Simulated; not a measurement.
# SnTe, response to strain

Start from SnTe in the rock salt structure (space group Fm-3m, No. 225; a = 6.371 Å). Axes: x, y, z lie along the cube axes.

Strains are applied to the cell and any free atomic positions relax; under biaxial strain the out-of-plane vector relaxes too; under stress the whole cell relaxes.

Method: r2SCAN, scalar-relativistic without spin-orbit coupling, earlier PAW set.

Notes on the quantities. energy relative to the base: free energy F; pressure: mean of the normal stresses, compression positive.

```json
[
 {"variant": "base", "energy relative to the base": "0 meV/atom", "band gap": "0.13 eV", "pressure": "0.0 GPa", "volume per atom": "32.33 Å³"},
 {"variant": "biaxial strain −3.24 %, plane normal [111], relaxed out of plane", "energy relative to the base": "+15 meV/atom", "band gap": "zero", "pressure": "1.5 GPa", "volume per atom": "31.23 Å³"},
 {"variant": "biaxial strain +0.63 %, plane normal [111], relaxed out of plane", "energy relative to the base": "+0.6 meV/atom", "band gap": "0.06 eV", "pressure": "-0.29 GPa", "volume per atom": "32.54 Å³"},
 {"variant": "isotropic strain +1.49 %", "energy relative to the base": "+8.4 meV/atom", "band gap": "0.26 eV", "pressure": "-1.77 GPa", "volume per atom": "33.79 Å³"},
 {"variant": "isotropic strain +2.01 %", "energy relative to the base": "+15 meV/atom", "band gap": "0.30 eV", "pressure": "-2.31 GPa", "volume per atom": "34.32 Å³"},
 {"variant": "uniaxial strain ε_yy = −2.32 %", "energy relative to the base": "+7.5 meV/atom", "band gap": "zero", "pressure": "1.2 GPa", "volume per atom": "31.58 Å³"},
 {"variant": "uniaxial strain ε_yy = −0.85 %", "energy relative to the base": "+1.0 meV/atom", "band gap": "0.10 eV", "pressure": "0.39 GPa", "volume per atom": "32.05 Å³"},
 {"variant": "uniaxial strain ε_yy = −0.13 %", "energy relative to the base": "0.0 meV/atom", "band gap": "0.13 eV", "pressure": "0.06 GPa", "volume per atom": "32.29 Å³"},
 {"variant": "uniaxial stress, 1 GPa compression along z", "energy relative to the base": "+0.8 meV/atom", "band gap": "0.10 eV", "pressure": "–", "volume per atom": "32.09 Å³"},
 {"variant": "tensor shear ε_xz = +1.43 %", "energy relative to the base": "+1.5 meV/atom", "band gap": "zero", "pressure": "0.0 GPa", "volume per atom": "32.32 Å³"}
]
```

Spin-orbit coupling matters here: real rock salt SnTe is a topological crystalline insulator with an inverted gap at L, which expansion first narrows. The gaps above, without that coupling, widen on isotropic expansion instead, so neither their sizes nor their trend with strain should be carried over to the real material. Symmetry holds the atoms at inversion centres in all these cells, so the polar shift of Sn against Te, to which SnTe is prone at low temperature and which would change the gap, could not appear; stability against it was not tested. The final runs are not spin-polarised. The zero or small gap of SnTe can change with the level of theory.
